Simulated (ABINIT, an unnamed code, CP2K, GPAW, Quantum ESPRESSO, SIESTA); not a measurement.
# Code comparison for ScIn3 (Pm-3m, 4 atoms in the cell)

Self-consistent single point.

```yaml
crystal:
  lattice:
    - [4.49569, 0.00000, 0.00000]
    - [0.00000, 4.49569, 0.00000]
    - [0.00000, 0.00000, 4.49569]
  atoms:
    - { symbol: Sc, position: [0.00000, 0.00000, 0.00000] }
    - { symbol: In, position: [0.00000, 0.50000, 0.50000] }
    - { symbol: In, position: [0.50000, 0.00000, 0.50000] }
    - { symbol: In, position: [0.50000, 0.50000, 0.00000] }
```

All programs got the same cell, k-point mesh and kind of occupations (in the unnamed code's words: kpoints.mp_grid.grid = 6 6 6; scf.occupations.method = fermi_dirac; scf.occupations.width = 0.0073 Ry); potentials, basis and cutoffs are each program's usual ones.

```tsv
code	model	pressure (GPa)	k-points	cutoff
CP2K	PBEsol, GPW, DZVP-MOLOPT-SR-GTH basis, GTH-PBE potentials (GTH_POTENTIALS)	-1.29	112	grid 600 Ry
Quantum ESPRESSO	PBEsol, PseudoDojo standard norm-conserving (PBESOL) pseudopotentials	-1.63	20	80 Ry
ABINIT	PBEsol, norm-conserving pseudopotentials (PseudoDojo nc-sr-04 PBEsol standard)	-1.63	20	1061 eV
unnamed code	PBEsol, PAW files made with PBE	-1.72	20	default
SIESTA	GGA PBEsol, numerical atomic orbitals TZP, PseudoDojo PBEsol standard norm-conserving potentials (rewritten from UPF to PSML)	-1.96	132	grid 300 Ry
GPAW	PBEsol, GPAW PAW datasets PBEsol (made by gpaw-setup)	-2.04	20	800 eV
```

The spread over the programs that give each value: pressure within 0.75 GPa.

The starting cell comes from a database of computed structures (which also holds hypothetical and non-ambient phases and stackings), without a prior relaxation at this level.

Task: Why do the programs differ, and what cannot be compared?

Result: Differences of this kind can come from the potentials, where these differ, and from what each basis and cutoff leave unconverged. The zero of total energies and Fermi levels follows the potentials and each program's conventions, so they are not compared here. CP2K and SIESTA use small atom-centred bases, whose incompleteness enters pressures, forces and empty levels differently from a plane-wave cutoff. The unnamed code's pressure is given at a fixed set of plane waves, as the other plane-wave codes print theirs. The unnamed code's smearing width was typed in Ry to four decimals, so it matches the others to a few per cent. The programs reduce the same mesh by symmetry to different extents, which changes the work and not the result.

Left out of this page: Elk and FLEUR (not drawn, or without a comparable value).

The unnamed code is a first-principles code.

Keys are those of the unnamed code.
